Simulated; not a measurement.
SnS2: response to strain

Take SnS2 in the CdI2 type structure (space group P-3m1, No. 164; a = 3.661 Å, c = 5.964 Å; layered, stacked along the Cartesian z axis) as the base. Axes: x lies along a and z along c of the hexagonal cell.

Strains are applied to the cell and any free atomic positions relax; under biaxial strain the out-of-plane vector relaxes too; under stress the whole cell relaxes.

Level of theory: r2SCAN+rVV10/PAW, no SOC.

Candidates:
(a) tensor shear ε_xy = +3.91 %
(b) biaxial strain −4.10 %, plane normal [001], relaxed out of plane
(c) biaxial strain −3.59 %, plane normal [001], relaxed out of plane
(d) uniaxial stress, 8 GPa tension along x
(e) biaxial strain +2.30 %, plane normal [001], relaxed out of plane

For the base:

The band gap is 1.76 eV.

### Question
Order them by band gap, highest first.

### Answer
(c) biaxial strain −3.59 %, plane normal [001], relaxed out of plane (1.71 eV), (b) biaxial strain −4.10 %, plane normal [001], relaxed out of plane (1.68 eV), (e) biaxial strain +2.30 %, plane normal [001], relaxed out of plane (1.49 eV), (a) tensor shear ε_xy = +3.91 % (1.36 eV), (d) uniaxial stress, 8 GPa tension along x (0.80 eV)

Beyond what the load breaks, stability against distortions was not tested.
